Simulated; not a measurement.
Partial pair distribution functions of a relaxed model of amorphous La24Al24O72, broadened by 0.06 Å; density 5.69 g/cm³. Method: PBE, scalar-relativistic without spin-orbit coupling (plane waves to 420 eV, PAW).

Preparation: random packing, a CHGNet melt and quench, and a DFT relaxation. O atoms were pushed apart under 1.9 Å during the dynamics, to hinder bonds among them. The hot cell started wider than the set density and was brought back towards it in steps. It is the lowest in DFT energy of 4 quenches. It is a model cell: composition and starting density were chosen by hand, and all elements were melted together. No dispersion term was used. Its density started from a set value of 5.68 and ended at 5.69 g/cm³. Cooling (nominally 100 K/ps over its main leg) ran many orders faster than in experiment, which tends to leave more defects and strain. One small periodic cell is one sample of the glass; other quenches scatter about these values. The volume was held where the preparation left it and the shape relaxed, at a PBE pressure of 9.3 GPa. Stress components on the final sampling reach 9.3 GPa.

```
r (Å)  g La-O  g Al-O  g La-La  g Al-Al
-----  ------  ------  -------  -------
1.55     0.00    0.01     0.00     0.00
1.65     0.00    0.80     0.00     0.00
1.75     0.00    6.98     0.00     0.00
1.85     0.00    9.46     0.00     0.00
1.95     0.00    4.56     0.00     0.00
2.05     0.01    1.49     0.00     0.00
2.15     0.22    0.45     0.00     0.00
2.25     1.85    0.19     0.00     0.00
2.35     4.80    0.04     0.00     0.01
2.45     5.20    0.00     0.00     0.30
2.55     3.49    0.00     0.00     0.95
2.65     1.90    0.06     0.00     1.14
2.75     0.99    0.21     0.00     1.50
2.85     0.85    0.19     0.00     2.83
2.95     0.60    0.19     0.00     1.89
3.05     0.37    0.35     0.00     1.62
3.15     0.19    0.46     0.00     2.17
3.25     0.34    0.60     0.04     1.75
3.35     0.40    0.61     0.64     1.65
3.45     0.34    0.74     1.83     2.02
3.55     0.35    0.85     2.63     1.96
3.65     0.54    0.91     3.21     1.14
3.75     0.54    1.13     3.51     0.80
3.85     0.72    1.31     3.63     0.27
3.95     0.88    1.43     1.69     0.17
4.05     0.65    1.28     1.14     0.16
4.15     0.77    1.33     1.17     0.28
4.25     1.07    1.64     1.28     0.66
4.35     1.27    1.70     0.61     0.56
4.45     1.25    1.59     0.78     0.47
4.55     1.42    1.13     1.26     0.54
4.65     1.55    1.00     0.72     0.47
4.75     1.48    0.88     0.48     0.24
4.85     1.54    0.77     0.56     0.76
4.95     1.31    0.79     0.54     1.06
5.05     1.11    0.87     0.49     1.27
5.15     0.97    0.94     0.66     1.05
5.25     0.91    1.02     0.70     1.08
5.35     0.97    0.91     0.60     1.36
5.45     0.91    0.72     0.53     1.35
5.55     0.85    0.83     0.52     1.55
5.65     0.87    0.92     0.46     1.49
```

Within 3.14 Å each La has 7.75 O neighbours on average.
